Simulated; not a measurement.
Density of states of SiC (F-43m) below the valence band maximum, PBEsol with spin-orbit coupling, rigid bands; cell volume 20.7 Å³.

| energy from edge (eV) | 10⁻³ states/eV/cell |
|---|---|
| 0.006 | 44.4 |
| 0.031 | 149 |
| 0.056 | 192 |
| 0.081 | 221 |
| 0.106 | 244 |
| 0.131 | 265 |
| 0.156 | 283 |
| 0.181 | 299 |
| 0.206 | 314 |
| 0.231 | 329 |
| 0.256 | 343 |
| 0.281 | 356 |
| 0.319 | 376 |
| 0.344 | 390 |
| 0.369 | 402 |
| 0.394 | 414 |
| 0.419 | 427 |
| 0.444 | 439 |
| 0.469 | 453 |
| 0.494 | 464 |
| 0.519 | 477 |
| 0.544 | 491 |
| 0.569 | 503 |
| 0.594 | 516 |

**Question.** What effective density of states at 300 K does this give (∫ g(E) exp(−E/k_BT) dE, both spins, divided by the cell's size)?

**Answer.** 1.4e20 cm⁻³, a density-of-states mass of 3.1 mₑ, valleys and band degeneracy included.

Geometry: cell and atoms relaxed with PBEsol.
